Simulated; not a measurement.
# Converging the k-point mesh: MnO (R3m, 4 atoms in the cell)

```
MnO
1.0
    4.41780     2.20890     2.20890
    2.20890     4.41780     2.20890
    2.20890     2.20890     4.41780
Mn O
2 2
Cartesian
  0.02887   0.02887   0.02887
  4.41780   4.41780   4.41780
  2.20890   2.20890   2.20890
  6.62670   6.62670   6.62670
```
Moments meant for the start (each program seeds them in its own way; μB, in the order of the atoms Mn Mn O O): 5.0 -5.0 0.0 0.0.

Method: PBE+U (plane waves, PAW).

Base settings: basis.ecutwfc = 420 eV; kpoints.mp_grid.grid = 9 9 9; hamiltonian.xc = pbe; hamiltonian.pseudopotentials = {kind: paw} (the program's default PAW files); hamiltonian.hubbard.sites = [{species: Mn, l: d, u_eff: 3.9}] eV; magnetization.spin_polarized = true; scf.occupations.method = fermi_dirac; scf.occupations.width = 0.01 eV.

The second cell is the first with its lattice scaled by 0.98.

Only quantities that move along the ladder and can be compared are tabulated.

These are the values that this program gave, and no reference: magnets with a U can end in a higher state.

The starting cell has typed, rounded lattice constants, without a prior relaxation at this level. Its lattice was rescaled by up to half a per cent. One atom was moved a little off its site on purpose. The magnetic order is the one reached from the typed start; others were not searched systematically. With U or open f shells several self-consistent states can exist. In the base run, with a pressure of about 10 GPa the cell is away from its equilibrium volume at this level. The program's pressure includes its estimate of the finite-basis (Pulay) stress.

```csv
kpoints.mp_grid.grid,free energy less the last step's (meV/atom),energy of the compressed cell less the first (meV/atom),pressure (GPa),largest difference of a force vector from the last step's (eV/Å),gap on the mesh (eV)
2 2 2,162.29,65.43,10.60,0.088,1.754
3 3 3,16.57,62.59,9.99,0.003,1.938
4 4 4,3.72,63.03,10.09,0.001,1.816
5 5 5,1.02,62.99,10.07,0.000,1.866
6 6 6,0.25,63.13,10.07,0.000,1.819
7 7 7,0.05,63.23,10.08,0.000,1.843
8 8 8,0.03,63.19,10.08,0.000,1.819
9 9 9,0.02,63.21,10.08,0.000,1.834
10 10 10,0.01,63.22,10.08,0.000,1.819
11 11 11,0.02,63.19,10.08,0.000,1.829
12 12 12,0.00,63.21,10.08,0.000,1.819
13 13 13,0.00,63.21,10.08,0.000,1.826
14 14 14,0.00,63.23,10.08,0.000,1.819
16 16 16,0.00,63.21,10.08,0.000,1.819
18 18 18,-0.01,63.22,10.08,0.000,1.819
20 20 20,0.00,63.22,10.08,0.000,1.819
22 22 22,0.00,63.21,10.08,0.000,1.819
24 24 24,0.00,63.21,10.08,0.000,1.819
```

Coarsest kpoints.mp_grid.grid that holds the forces within 0.02 eV/Å of the last step, with all finer ones: 3 3 3; the step before is off by 0.088 eV/Å.

Coarsest kpoints.mp_grid.grid that holds the free energy within 2 meV/atom of the last step, with all finer ones: 5 5 5; the step before is off by 3.7 meV/atom.

The energy difference between the two cells stays within 1 meV/atom of the last step's from 3 3 3 on, the total only from 6 6 6 on: much of the error is common to both cells and cancels.

The gap on the mesh jumps up and down from mesh to mesh; it is no smooth measure of convergence.

Left out of this page: 1 run of the series stopped by limits of time or memory.

Keys are those of the program.
